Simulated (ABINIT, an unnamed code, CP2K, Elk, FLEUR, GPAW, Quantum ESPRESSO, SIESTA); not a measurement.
**Code comparison for KMgH₃ (Pm-3m, 5 atoms in the cell)**

Self-consistent single point, at a second geometry (lattice scaled by 0.98). First geometry:

```yaml
crystal:
  lattice:
    - [3.98810, 0.00000, 0.00000]
    - [0.00000, 3.98810, 0.00000]
    - [0.00000, 0.00000, 3.98810]
  atoms:
    - { symbol: K, position: [0.00000, 0.00000, 0.00000] }
    - { symbol: Mg, position: [0.50000, 0.50000, 0.50000] }
    - { symbol: H, position: [0.50000, 0.00000, 0.50000] }
    - { symbol: H, position: [0.00000, 0.50000, 0.50000] }
    - { symbol: H, position: [0.50000, 0.50000, 0.00000] }
```

Shared settings, as the unnamed code writes them: kpoints.mp_grid.grid = 4 4 4; scf.occupations.method = fixed. Potentials and cutoffs stand in the table.

| code | model | ΔF from the first geometry (meV/atom) | pressure (GPa) | gap on the mesh (eV) | cutoff |
|---|---|---|---|---|---|
| SIESTA | LDA PW92, numerical atomic orbitals TZP, PseudoDojo LDA standard norm-conserving potentials (rewritten from UPF to PSML) | -2.7 | 0.75 | 2.065 | grid 400 Ry |
| Quantum ESPRESSO | LDA (PZ), GBRV 1.5 ultrasoft (LDA) pseudopotentials | -4.8 | -0.54 | 2.350 | 40 Ry |
| FLEUR | LDA (Perdew-Zunger), all-electron FLAPW (FLEUR), scalar-relativistic valence | -4.6 | – | 2.352 | Kmax 4.4 1/bohr |
| GPAW | LDA (Perdew-Wang 92), GPAW PAW datasets LDA (gpaw-data 1.0.1) | -4.7 | 0.15 | 2.355 | 850 eV |
| unnamed code | LDA (PW92), PAW files made with PBE | -4.7 | 0.08 | 2.352 | default |
| ABINIT | LDA (PW92), PAW (JTH v2.0 LDA PAW) | -3.9 | 0.31 | 2.358 | 30 Ha |
| Elk | LDA (PW92), all-electron FP-LAPW, Elk's shipped species files, APW+lo basis with extra local orbitals | -4.7 | – | 2.330 | rgkmax 7.5 |

For Quantum ESPRESSO (by 0.7 GPa) the energy change implies a higher mean pressure, against the two pressures, than for the other programs: a sign of finite-basis (Pulay) stress.

A dash marks a value that a program does not give, or that is left out as unsure.

Gaps are read on the mesh.

SIESTA uses a small atom-centred basis, whose incompleteness enters pressures, forces and empty levels differently from a plane-wave cutoff. FLEUR and Elk treat all electrons, but the usual bases taken here (sphere radii, linearisation, local orbitals, empty states) were not tested for convergence, so the values are no reference for the others. The unnamed code's pressure is given at a fixed set of plane waves, as the other plane-wave codes print theirs; with its correction for the finite basis it is 0.15 GPa. The same LDA comes in different parametrisations, which differ slightly. In the gap, SIESTA (by 0.288) lies more than 0.12 eV from the median of the plane-wave programs.

The starting cell comes from a database of computed structures (which also holds hypothetical and non-ambient phases and stackings), without a prior relaxation at this level. For this run, on top of that: lattice scaled by 0.98.

Keys are those of the unnamed code.
